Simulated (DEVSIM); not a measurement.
Structure: Ni/ZrO2/n-Si capacitor, at 300 K.

| layer (left to right) | material | thickness (nm) | Nd (cm⁻³) |
|---|---|---|---|
| 1 | ZrO2 | 26.0 | - |
| 2 | Si | 12000 | 2.3e15 |

Metal gate on the left, work function 5.1 eV. Fixed charge at the semiconductor interface 0 cm⁻² (in units of +e); no interface traps.

This is a model device: material constants are rounded textbook-type values typed into the input, and sizes, dopings and lifetimes were drawn at random. Values at 300 K; Nc and Nv go as T^1.5, mobilities as T to minus their exponent, the gap by Varshni's rule with the affinity fixed.

```csv
parameter,ZrO2,Si
gap (eV),5.7,1.124
affinity (eV),2.6,4.05
permittivity,25,11.7
Nc (cm⁻³),-,2.86e19
Nv (cm⁻³),-,3.1e19
Varshni α (eV/K),-,0.000473
Varshni β (K),-,636
```

Simulated with DEVSIM: 1D Poisson equation in equilibrium, Boltzmann statistics, complete ionisation; no quantum confinement or tunnelling. Metal contacts follow the ideal Schottky-Mott rule: no Fermi-level pinning, no interface dipoles.

The temperature was swept, all else fixed.

```tsv
temperature (K)	minimum of the low-frequency capacitance (μF/cm²)	flat-band voltage (V)	threshold voltage (band bending 2φF) (V)
250	0.0175	0.85	0.09
300	0.0200	0.81	0.15
350	0.0222	0.76	0.21
400	0.0270	0.71	0.28
450	0.0354	0.66	0.34
500	0.0523	0.61	0.41
```

From the first row to the last the minimum of the low-frequency capacitance goes from 0.0175 to 0.0523. From the first row to the last the flat-band voltage goes from 0.85 to 0.61.
